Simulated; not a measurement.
(BeSe)n/(ZnS)m (001) superlattices, zinc blende type

Atoms and period relaxed at a fixed in-plane lattice; gaps on the mesh and listed points. Materials are held in the type named, stable or not.

The numbers are results of PBE (plane waves to 420 eV, PAW), not measurements. Scalar-relativistic, without spin–orbit coupling; PBE gaps are too small against experiment.

| n/m | in-plane lattice | period (Å) | PBE gap (eV) |
|---|---|---|---|
| (1) 6/6 | BeSe | 32.76 | 2.03 |
| (2) 7/13 | BeSe | 55.44 | 1.80 |
| (3) 8/12 | BeSe | 55.16 | 1.82 |
| (4) 2/14 | ZnS | 43.07 | 1.89 |
| (5) 6/6 | ZnS | ? | 2.11 |
| (6) 16/4 | ZnS | 50.59 | 2.20 |

Task: What belongs in the gaps?

Result: 
- (5) 6/6, period (Å): 31.22
